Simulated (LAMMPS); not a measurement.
Consider a symmetric tilt boundary about [1-10] in Au (fcc), boundary plane (556) of one grain on (-5-56) of the other (0 K).

Model: classical force field (static), pair style eam, the elements' _u3.eam files (universal-3 set of Foiles, Baskes and Daw) (LAMMPS).

```yaml
boundary energy (lowest found): 0.238 J/m²
excess_volume: -0.10 Å
"Σ": 43
rotation_about_the_axis: 99.37 °
disorientation (full cubic symmetry): 60.77 °
largest_excess_energy_of_an_atom: 0.11 eV
lattice constant at 0 K: 4.080 Å
cost: roughly 60 core-seconds
```

Potential: the _u3.eam files of the LAMMPS distribution; the Cu file's header cites Foiles et al, Phys Rev B, 33, 7983 (1986).

Caution: the lowest energy was reached by 1 of 60 starts, so a lower structure may have been missed.
